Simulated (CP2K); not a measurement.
## A short convergence ladder for LaPb3 (Pm-3m, 4 atoms in the cell)

```xyz
4
Lattice="4.9335 0.0000 0.0000 0.0000 4.9335 0.0000 0.0000 0.0000 4.9335" Properties=species:S:1:pos:R:3 pbc="T T T"
La     0.0000     0.0000     0.0000
Pb     0.0000     2.4667     2.4667
Pb     2.4667     0.0000     2.4667
Pb     2.4667     2.4667     0.0000
```

Base method: LDA (Pade form), GPW, DZVP-MOLOPT-SR-GTH basis, GTH-PADE potentials (GTH_POTENTIALS) (CP2K).

Base settings: CUTOFF = 500 Ry; REL_CUTOFF = 40 Ry; SMEAR/METHOD = GAUSSIAN; SIGMA = 0.1 eV; KPOINTS/SCHEME = MONKHORST-PACK 3 3 3; XC_FUNCTIONAL = PADE; La/BASIS_SET = DZVP-MOLOPT-SR-GTH-q11; La/POTENTIAL = GTH-PADE-q11; Pb/BASIS_SET = DZVP-MOLOPT-SR-GTH-q4; Pb/POTENTIAL = GTH-PADE-q4.

Core times come from one kind of shared machine, to one figure; runs under 30 s give none.

**The size of a vacancy's supercell**

On LaPb₃ (Pm-3m, 8 atoms in the cell), and larger cells.

In this ladder: GAMMA_CENTERED = T.

Steps: 2 x 1 x 1 supercell, one Pb atom taken out, nothing relaxed; 2 x 2 x 1 supercell, one Pb atom taken out, nothing relaxed; 2 x 2 x 2 supercell, one Pb atom taken out, nothing relaxed. The k-meshes are 2 x 3 x 3, 2 x 2 x 3 and 2 x 2 x 2. An axis that doubles goes only from 3 to 2 points, so the sampling gets denser along the ladder, and the changes mix the cell's size with the mesh.

Only quantities that move along the ladder and can be compared are tabulated.

| atoms | energy of the cell with the vacancy less the whole one (holds the removed atom on the program's zero: only its change counts) (eV) | core time / last (rough) |
|---|---|---|
| 8 | 100.236 | 0.2 |
| 16 | 100.067 | 0.5 |
| 32 | 100.085 | 1 |

Smallest size that holds the energy of the cell with the vacancy less the whole one (holds the removed atom on the program's zero: only its change counts) within 0.05 eV of the last step, with all finer ones: 16; the step before is off by 0.15 eV.

On the base run: the starting cell comes from a database of computed structures (which also holds hypothetical and non-ambient phases and stackings), without a prior relaxation at this level. Its lattice was rescaled by up to half a per cent. Values carry the incompleteness of an atom-centred basis. In the base run, with a pressure of about -4 GPa the cell is away from its equilibrium volume at this level. Without a gap this mesh is coarse (it stands for a supercell whose shortest vector is 15 Å).
